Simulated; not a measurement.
Rock-salt MgSe under load (space group Immm), r2SCAN with spin-orbit coupling, rigid bands. Condition of this run: uniaxial stress along [110] of -1 GPa (compression positive) (the target of the relaxation). Band gap 2.28 eV, N_c = 7.28e18 cm⁻³ and N_v = 2.37e19 cm⁻³ at 300 K, conductivity masses along y (a = (0.01, 2.75, 2.73) Å; b = (2.75, 0.01, 2.73) Å; c = (2.76, 2.76, 0.00) Å) of 0.286 mₑ (electrons) and 0.763 mₑ (holes). Take k_BT = 0.02585 eV.

Question: What built-in voltage has an abrupt junction with N_A = 1e17 and N_D = 1e17 cm⁻³, all dopants ionised?

Answer: V_bi = E_g/e − (k_BT/e) ln(N_c N_v/(N_A N_D)) = 2.28 − 0.02585 × 9.76 = 2.03 V, for the computed gap.

Question: A film of it is 8 nm thick, with its normal along y. Estimate the confinement energies in an infinite well.

Answer: ħ²π²/(2m t²) = 0.376 eV·nm²/(m/mₑ × t²) gives 20.5 meV for electrons and 7.70 meV for holes, so the gap would widen to about 2.31 eV. Finite barriers and nonparabolic bands lower this, and with several valleys or bands the heaviest mass along the normal sets the lowest level, not this average.

Question: What thermal injection velocity √(2k_BT/πm) limits a ballistic channel along y?

Answer: 1.01e7 cm/s for electrons and 6.16e6 cm/s for holes, a ratio of √(m_h/m_e) = 1.63, for dilute carriers.

Rigid bands with the computed gap; masses take one relaxation time for all states.
